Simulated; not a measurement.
**A computed series for AgF2: pressure series**

Base system: AgF₂ (space group P2_1/c, No. 14; a = 3.628 Å, b = 5.102 Å, c = 5.841 Å, α = γ = 90.00°, β = 123.94°; layered).

Cell and atoms are relaxed at each pressure.

All numbers come from Kohn–Sham DFT with the PBEsol functional, run with PAW and 420 eV plane waves, no spin-orbit coupling.

Notes on the quantities. enthalpy: H = E + PV relative to the base's energy.

```json
[
 {"change": "base", "density": "5.40 g/cm³", "enthalpy": "–", "shortest interatomic distance": "3.919 bohr"},
 {"change": "pressure 0.3 GPa", "density": "5.43 g/cm³", "enthalpy": "+0.03 eV/atom", "shortest interatomic distance": "3.916 bohr"},
 {"change": "pressure 0.7 GPa", "density": "5.48 g/cm³", "enthalpy": "+0.06 eV/atom", "shortest interatomic distance": "3.912 bohr"},
 {"change": "pressure 1.5 GPa", "density": "5.59 g/cm³", "enthalpy": "+0.14 eV/atom", "shortest interatomic distance": "3.903 bohr"},
 {"change": "pressure 3 GPa", "density": "6.05 g/cm³", "enthalpy": "+0.27 eV/atom", "shortest interatomic distance": "3.912 bohr"}
]
```

From pressure 3 GPa on, the axis ratios lie over 15 % from the base's, so the cell there is far from its starting form. Load acts through the strain it causes; cell and atoms are relaxed under it. No phonon test of stability was made. No Hubbard U is applied, and correlation can decide whether such a compound is a metal. All final runs are without spin polarisation. Along this pressure series the structure jumps between pressure 1.5 GPa and pressure 3 GPa; cells beyond that are another form of it. No dispersion term is included in the PBEsol runs.
